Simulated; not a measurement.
Results of LDA (PAW) for Al₄C₃ (R-3m, No. 166).

Numerical settings: plane-wave cutoff 520 eV, 12×12×12 k mesh, scalar-relativistic PAW data made under PBE.

Cell (relaxed at this level):

```yaml
crystal:
  lattice:
    - [1.65590, 0.95604, 8.25733]
    - [-1.65590, 0.95604, 8.25733]
    - [0.00000, -1.91207, 8.25733]
  atoms:
    - { symbol: Al, position: [0.86997, 0.86997, 0.86997] }
    - { symbol: Al, position: [0.13003, 0.13003, 0.13003] }
    - { symbol: Al, position: [0.70646, 0.70646, 0.70646] }
    - { symbol: Al, position: [0.29354, 0.29354, 0.29354] }
    - { symbol: C, position: [0.78333, 0.78333, 0.78333] }
    - { symbol: C, position: [0.21667, 0.21667, 0.21667] }
    - { symbol: C, position: [0.00000, 0.00000, 0.00000] }
```

Estimate the Voigt–Reuss–Hill bulk modulus, Voigt–Reuss–Hill shear modulus (Hill average), Young modulus and Poisson ratio that the calculation returns.


- Voigt–Reuss–Hill bulk modulus: 173 GPa
- Voigt–Reuss–Hill shear modulus (Hill average): 119 GPa
- Young modulus: 291 GPa
- Poisson ratio: 0.219

Elastic constants are with the ions relaxed.

Computed values are for the static lattice.

The result took around 23 core-minutes (rough).

The program is a first-principles code.
